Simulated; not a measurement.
For PbS (Fm-3m, No. 225; start mp-1078500), PBE (PAW) gives:

```
Quantity                              Result
------------------------------  ------------
equilibrium lattice constant a       6.009 Å
bulk modulus                        52.9 GPa
cohesive energy                 3.55 eV/atom
```

### Question
What does r²SCAN (PAW) give for the same quantities?

### Answer

- lattice constant a: 5.975 Å (shrinks by 0.6 %)
- bulk modulus: 58.0 GPa (increases by 9.6 %)
- cohesive energy: 3.55 eV/atom (is nearly the same)

Changes are worked out from the printed values.

Unless a cell is named, each level is at its own relaxed cell (PBE 27.12, r²SCAN 26.66 Å³/atom).

Levels without +SOC leave out spin–orbit coupling, which shifts energies and cells of such heavy elements.

Caveats: the bulk modulus is −V dP/dV from two relaxed cells at ±2 % in volume (PBE, r²SCAN); the relaxation could not lower the start's symmetry, so the cell can be a saddle point above a distorted one (PBE, r²SCAN). The program's density-functional and Hartree–Fock values are scalar-relativistic unless marked +SOC, with PAW data made under PBE.

A start named mp-… is a Materials Project structure, which can be a computed phase never made.
